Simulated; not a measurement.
The starting structures come from a database of crystals and need not be the phases stable at ambient conditions.

Evanescent states of (NH4)2NaGaF6 (Fm-3m, not sure to be the ambient phase, 18 atoms a cell, 8.7 Å³ an atom, -3 GPa at this level) along the normal of (111)

Method: r2SCAN (plane waves, PAW).

No gap correction and no spin-orbit coupling; mid-gap values are interpolated between computed energies.

Energies count from the valence-band top; κ is the least over a 6×6 mesh across the current.

```csv
E (eV),κ (1/Å),where
0.15,0.313,Γ
0.45,0.379,Γ
0.75,0.425,Γ
1.05,0.457,Γ
1.35,0.482,Γ
1.65,0.500,Γ
1.95,0.512,Γ
2.25,0.521,Γ
2.55,0.525,Γ
2.85,0.526,Γ
3.15,0.524,Γ
3.45,0.518,Γ
3.75,0.509,Γ
4.05,0.497,Γ
4.35,0.482,Γ
4.65,0.462,Γ
4.95,0.438,Γ
5.25,0.409,Γ
5.55,0.374,Γ
5.85,0.330,Γ
6.15,0.273,Γ
6.45,0.191,Γ
```

How thick must the barrier be to attenuate the transmission by 10^8 when the electrodes' Fermi level lies at 5.25 eV, and what attenuation does that film give at 1.35 eV?

d = 8 ln 10 / (2 × 0.409) = 22.5 Å. At 1.35 eV it gives 8 × 0.482/0.409 = 9.4 decades.
